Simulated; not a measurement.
Start from BP in the zinc blende structure (space group F-43m, No. 216).

```yaml
crystal:
  lattice:
    - [0.00000, 2.26828, 2.26828]
    - [2.26828, 0.00000, 2.26828]
    - [2.26828, 2.26828, 0.00000]
  atoms:
    - { symbol: P, position: [0.75000, 0.75000, 0.75000] }
    - { symbol: B, position: [0.00000, 0.00000, 0.00000] }
```

The other end (x = 1) is AlP in the zinc blende structure (space group F-43m, No. 216): 20.56 Å³/atom, gap 1.93 eV.

Level of theory: Kohn–Sham DFT with the r2SCAN functional, run with PAW and 500 eV plane waves, scalar-relativistic without spin-orbit coupling.

The change: Al replaces 33.3 % of the B, ordered in a cell of 6 atoms (starting symmetry P3m1) and fully relaxed.

Tabulated Pauling electronegativity and covalent radius: B 2.04, 0.84 Å; Al 1.61, 1.21 Å.

Starting cell:

```
CELL_PARAMETERS angstrom
     -2.44589     0.00000    -2.44589
      2.44589    -2.44589     0.00000
     -4.89177    -4.89177     4.89177
ATOMIC_POSITIONS crystal
  P  0.00000 0.00000 0.75000
  P  0.33333 0.66667 0.41667
  P  0.66667 0.33333 0.08333
  B  0.00000 0.00000 0.00000
  Al 0.33333 0.66667 0.66667
  B  0.66667 0.33333 0.33333
```

Question: What does the calculation give for the deviation of the volume from the linear after the change?

Answer: The deviation of the volume from the linear (Vegard-type) interpolation is -1.3 %.

Question: Estimate the effect on the mixing energy.

Answer: The mixing energy amounts to +0.270 eV/atom.

These are small ordered cells, not random alloys; other orderings at the same x differ. No phonon test of stability was made.
